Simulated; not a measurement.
Consider interstitial Na in BeS (F-43m), charge state +1. Computed with PBE, PAW (plane waves to 420 eV).

Settings: 64 host sites, the relaxed PBE lattice, a 2×2×2 k-point mesh shifted by half a step, smearing 0.01 eV, spin-restricted, no image-charge correction. Energies are static. The charge state is imposed; whether it is stable for some Fermi level was not computed. Sites that were not tried may lie lower.

Relaxed starting cell (atoms counted from 1):

```yaml
crystal:
  lattice:
    - [9.75207, 0.00000, 0.00000]
    - [0.00000, 9.75207, 0.00000]
    - [0.00000, 0.00000, 9.75207]
  atoms:
    - { symbol: Be, position: [0.99978, 0.00011, 0.99980] }
    - { symbol: Be, position: [0.99762, 0.99805, 0.49931] }
    - { symbol: Be, position: [0.99762, 0.49968, 0.99771] }
    - { symbol: Be, position: [0.99728, 0.50234, 0.50204] }
    - { symbol: Be, position: [0.49914, 0.99802, 0.99768] }
    - { symbol: Be, position: [0.50194, 0.99765, 0.50198] }
    - { symbol: Be, position: [0.50193, 0.50227, 0.99737] }
    - { symbol: Be, position: [0.51216, 0.51220, 0.51219] }
    - { symbol: S, position: [0.12460, 0.12502, 0.12473] }
    - { symbol: S, position: [0.11924, 0.11961, 0.63062] }
    - { symbol: S, position: [0.11923, 0.63095, 0.11929] }
    - { symbol: S, position: [0.12472, 0.62550, 0.62521] }
    - { symbol: S, position: [0.63056, 0.11958, 0.11931] }
    - { symbol: S, position: [0.62511, 0.12502, 0.62524] }
    - { symbol: S, position: [0.62508, 0.62547, 0.12477] }
    - { symbol: S, position: [0.63062, 0.63091, 0.63068] }
    - { symbol: Be, position: [0.99725, 0.24824, 0.24798] }
    - { symbol: Be, position: [0.99767, 0.25098, 0.75221] }
    - { symbol: Be, position: [0.99764, 0.75255, 0.25057] }
    - { symbol: Be, position: [0.99980, 0.75038, 0.75008] }
    - { symbol: Be, position: [0.51189, 0.23805, 0.23790] }
    - { symbol: Be, position: [0.50193, 0.24822, 0.75269] }
    - { symbol: Be, position: [0.50188, 0.75292, 0.24797] }
    - { symbol: Be, position: [0.49929, 0.75250, 0.75221] }
    - { symbol: S, position: [0.11784, 0.37527, 0.37500] }
    - { symbol: S, position: [0.12389, 0.37528, 0.87498] }
    - { symbol: S, position: [0.12388, 0.87527, 0.37497] }
    - { symbol: S, position: [0.12446, 0.87527, 0.87493] }
    - { symbol: S, position: [0.63197, 0.37523, 0.37505] }
    - { symbol: S, position: [0.62589, 0.37528, 0.87503] }
    - { symbol: S, position: [0.62591, 0.87526, 0.37497] }
    - { symbol: S, position: [0.62533, 0.87526, 0.87497] }
    - { symbol: Be, position: [0.24781, 0.99764, 0.24790] }
    - { symbol: Be, position: [0.25057, 0.99801, 0.75215] }
    - { symbol: Be, position: [0.23785, 0.51249, 0.23793] }
    - { symbol: Be, position: [0.24786, 0.50229, 0.75265] }
    - { symbol: Be, position: [0.75216, 0.99799, 0.25060] }
    - { symbol: Be, position: [0.75002, 0.00014, 0.75011] }
    - { symbol: Be, position: [0.75250, 0.50230, 0.24800] }
    - { symbol: Be, position: [0.75216, 0.49962, 0.75228] }
    - { symbol: S, position: [0.37487, 0.11821, 0.37495] }
    - { symbol: S, position: [0.37487, 0.12426, 0.87496] }
    - { symbol: S, position: [0.37495, 0.63234, 0.37503] }
    - { symbol: S, position: [0.37491, 0.62623, 0.87498] }
    - { symbol: S, position: [0.87486, 0.12428, 0.37500] }
    - { symbol: S, position: [0.87490, 0.12483, 0.87495] }
    - { symbol: S, position: [0.87493, 0.62628, 0.37499] }
    - { symbol: S, position: [0.87490, 0.62576, 0.87498] }
    - { symbol: Be, position: [0.24781, 0.24821, 0.99735] }
    - { symbol: Be, position: [0.23779, 0.23822, 0.51208] }
    - { symbol: Be, position: [0.25056, 0.75252, 0.99769] }
    - { symbol: Be, position: [0.24790, 0.75293, 0.50197] }
    - { symbol: Be, position: [0.75219, 0.25094, 0.99775] }
    - { symbol: Be, position: [0.75256, 0.24826, 0.50208] }
    - { symbol: Be, position: [0.74996, 0.75036, 0.99990] }
    - { symbol: Be, position: [0.75217, 0.75250, 0.49937] }
    - { symbol: S, position: [0.37488, 0.37521, 0.11794] }
    - { symbol: S, position: [0.37494, 0.37525, 0.63209] }
    - { symbol: S, position: [0.37487, 0.87527, 0.12396] }
    - { symbol: S, position: [0.37493, 0.87527, 0.62593] }
    - { symbol: S, position: [0.87489, 0.37529, 0.12401] }
    - { symbol: S, position: [0.87492, 0.37532, 0.62600] }
    - { symbol: S, position: [0.87488, 0.87526, 0.12449] }
    - { symbol: S, position: [0.87491, 0.87528, 0.62543] }
    - { symbol: Na, position: [0.37493, 0.37533, 0.37499] }
```
Cell charge +1.

End state 1 differs by these moves (Å; atoms that move under 0.08 Å are left out):

| atom | element | Δx | Δy | Δz |
|---|---|---|---|---|
| 1 | Be | -0.07 | -0.07 | -0.07 |
| 4 | Be | -0.05 | 0.06 | 0.06 |
| 6 | Be | 0.06 | -0.05 | 0.06 |
| 7 | Be | 0.06 | 0.06 | -0.05 |
| 8 | Be | -0.11 | -0.11 | -0.11 |
| 9 | S | -0.10 | -0.10 | -0.10 |
| 16 | S | -0.05 | -0.05 | -0.05 |
| 17 | Be | -0.11 | 0.02 | 0.02 |
| 21 | Be | 0.02 | 0.12 | 0.12 |
| 25 | S | -0.03 | 0.10 | 0.10 |
| 33 | Be | 0.02 | -0.11 | 0.02 |
| 35 | Be | 0.12 | 0.02 | 0.12 |
| 41 | S | 0.10 | -0.03 | 0.10 |
| 49 | Be | 0.02 | 0.02 | -0.11 |
| 50 | Be | 0.12 | 0.12 | 0.02 |
| 57 | S | 0.10 | 0.11 | -0.03 |
| 65 | Na | -1.22 | -1.21 | -1.22 |

**Question.** Predict the forward and backward barriers to end state 1 from PBE, PAW.

**Answer.** forward 1.38 eV, backward 0.62 eV; at the saddle point atom 65 has neighbours 3 Be at 2.42; 3 S at 2.29, S at 2.88 Å. The saddle point's order was not checked, and it lies on a symmetry element of the cell, where a band can be held.
